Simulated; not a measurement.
# NaCl: response to strain

Consider NaCl in the rock salt structure (space group Fm-3m, No. 225).

```
CELL_PARAMETERS angstrom
      0.00000     2.80386     2.80386
      2.80386     0.00000     2.80386
      2.80386     2.80386     0.00000
ATOMIC_POSITIONS crystal
  Cl 0.00000 0.00000 0.00000
  Na 0.50000 0.50000 0.50000
```

Cartesian axes are those of the cell as printed.

Strains are applied to the cell and any free atomic positions relax; under biaxial strain the out-of-plane vector relaxes too.

Method: r2SCAN (PAW; 500 eV plane waves; no spin-orbit coupling).

```json
[
 {"biaxial strain, plane normal [001], relaxed out of plane (%)": "0", "band gap (eV)": "5.97"},
 {"biaxial strain, plane normal [001], relaxed out of plane (%)": "0.52", "band gap (eV)": "5.93"},
 {"biaxial strain, plane normal [001], relaxed out of plane (%)": "0.99", "band gap (eV)": "?"},
 {"biaxial strain, plane normal [001], relaxed out of plane (%)": "3.98", "band gap (eV)": "5.70"}
]
```

Question: Fit E_g = E₀ + Dε (ε in %) to the rows shown and predict the withheld row.

Answer: Least squares on the printed values gives E₀ = 5.97 eV, D = -67.3 meV per % of strain (largest residual 0.00 eV); this predicts 5.90 eV, and the run gives 5.90 eV, in agreement.

Whether these cells are dynamically stable was not tested.
